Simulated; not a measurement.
**Competing hops of Ge vacancy in rutile GeO2, charge state -4**

Defect migration in rutile GeO2: Ge vacancy, charge state -4. The numbers are results of PBE, PAW (plane waves to 420 eV), not measurements.

Settings: 72 host sites, the relaxed PBE lattice, one k-point at (0.250, 0.250, 0.250), smearing 0.01 eV, spin-restricted, no image-charge correction. Energies are static. The charge state is imposed; whether it is stable for some Fermi level was not computed. Forms of the defect that were not tried may lie lower.

Barriers: single points on a 2×2×2 k-point mesh shifted by half a step at the bands' geometries.

```csv
Route,Start site over the lowest site run (eV),Hop (Å),Forward barrier (eV),Backward barrier (eV),Neighbours at the start,Neighbours at the saddle,Saddle order,"Forward, on the band's own sampling (eV)"
one Ge atom jumps into the vacancy from a nearby Ge site,0.00,2.69,2.41,2.41,"2 O at 1.80, 4 O at 1.98 Å","2 O at 1.68, O at 1.80, O at 2.15 Å","not checked, on a symmetry element",2.41
```

Paths come from CI-NEB runs.  A band can be held on a symmetry element, so unchecked saddle points there may be too high. A further band (one Ge atom jumps into the vacancy from a nearby Ge site, 3.35 Å) gave 2.59 eV forward on its own sampling, 2.59 eV above the lowest site run, but a shoulder points to a second hump between its images, so it is not taken as a result.
